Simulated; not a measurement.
Effect of isotropic strain +5.26 % on PbTiO3

Base system: PbTiO₃ (space group P4mm, No. 99; a = 3.842 Å, c = 4.487 Å).

Perturbation: the cell is scaled by 1.0526 in all directions; the atoms relax in the strained cell.

Computed with r2SCAN, no spin-orbit coupling. Settings: 9×9×8 k-points, 0.05 eV Fermi–Dirac smearing.

Volume per atom: 15.45 Å³ (base 13.25 Å³)
Space group: P4mm (No. 99) (base P4mm (No. 99))
Shortest interatomic distance: 1.693 Å (base 1.741 Å)
Energy relative to the base (free energy F): +84 meV/atom
Pressure (mean of the normal stresses, compression positive): -10.23 GPa (base -0.01 GPa)
Band gap: 2.34 eV (base 2.15 eV)
Gap character: indirect, X → Γ (base indirect, X → Z)
Smallest direct gap: 3.12 eV (base 3.16 eV)
Width of the top valence band: 1.27 eV (base 1.61 eV)
Largest internal atomic displacement: 0.210 Å

Final structure:

```xyz
5
Lattice="4.0440 0.0000 0.0000 0.0000 4.0440 0.0000 0.0000 0.0000 4.7231" Properties=species:S:1:pos:R:3 pbc="T T T"
Ti     2.0220     2.0220     2.2299
Pb     0.0000     0.0000     0.3213
O      2.0220     2.0220     3.9225
O      2.0220     0.0000     1.7366
O      0.0000     2.0220     1.7366
```

Spin-orbit coupling, missing from the scalar runs, can matter with Pb. No phonon test of stability was made. The final runs are not spin-polarised.
